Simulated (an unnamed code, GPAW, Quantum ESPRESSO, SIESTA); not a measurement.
**One structure in several programs: CrO₂ (Pnnm, 6 atoms in the cell)**

Self-consistent single point.

```
CrO2
1.0
    4.44805     0.00000     0.00000
    0.00000     4.52924     0.00000
    0.00000     0.00000     2.98596
Cr O
2 4
Direct
  0.50000   0.50000   0.50000
  0.00000   0.00000   0.00000
  0.79297   0.18982   0.50000
  0.20703   0.81018   0.50000
  0.29297   0.31018   0.00000
  0.70703   0.68982   0.00000
```
Moments meant for the start (each program seeds them in its own way; μB, in the order of the atoms Cr Cr O O O O): 3.0 3.0 0.0 0.0 0.0 0.0.

Shared settings, as the unnamed code writes them: kpoints.mp_grid.grid = 4 4 6; scf.occupations.method = gaussian; scf.occupations.width = 0.272 eV. Potentials and cutoffs stand in the table.

```csv
code,model,pressure (GPa),largest force (eV/Å),size of the net moment (μB/atom),cutoff
SIESTA,"GGA PBEsol, numerical atomic orbitals DZP, PseudoDojo PBEsol standard norm-conserving potentials (rewritten from UPF to PSML)",-18.49,0.395,0.67,grid 350 Ry
unnamed code,"PBEsol, PAW files made with PBE",-18.34,0.372,0.67,default
GPAW,"PBEsol, GPAW PAW datasets PBEsol (made by gpaw-setup)",–,0.360,0.67,900 eV
Quantum ESPRESSO,"PBEsol, SSSP 1.1.2 efficiency (PBE) pseudopotentials",-18.02,0.369,0.67,55 Ry
```

A dash marks a value that a program does not give, or that is left out as unsure.

On the unnamed code's run: the magnetic order is the one reached from the typed start; others were not searched systematically.

The spread over the programs that give each value: pressure within 0.47 GPa; largest force within 0.035 eV/Å; size of the net moment within 0.00 μB/atom.

SIESTA uses small atom-centred bases, whose incompleteness enters pressures, forces and empty levels differently from a plane-wave cutoff. The unnamed code's pressure is given at a fixed set of plane waves, as the other plane-wave codes print theirs; with its correction for the finite basis it is -17.78 GPa (the shift of 0.55 GPa shows how far the cutoff is from converged). The pressure of GPAW is left out: its cutoff lies under the one at which its stress was checked.

On the base mesh (4 4 5) the same programs gave: the unnamed code pressure -18.32 GPa; Quantum ESPRESSO pressure -18.01 GPa; SIESTA pressure -18.48 GPa.

The starting cell comes from a database of computed structures (which also holds hypothetical and non-ambient phases and stackings), without a prior relaxation at this level.

Left out of this page: CP2K (on another mesh).

Keys are those of the unnamed code.
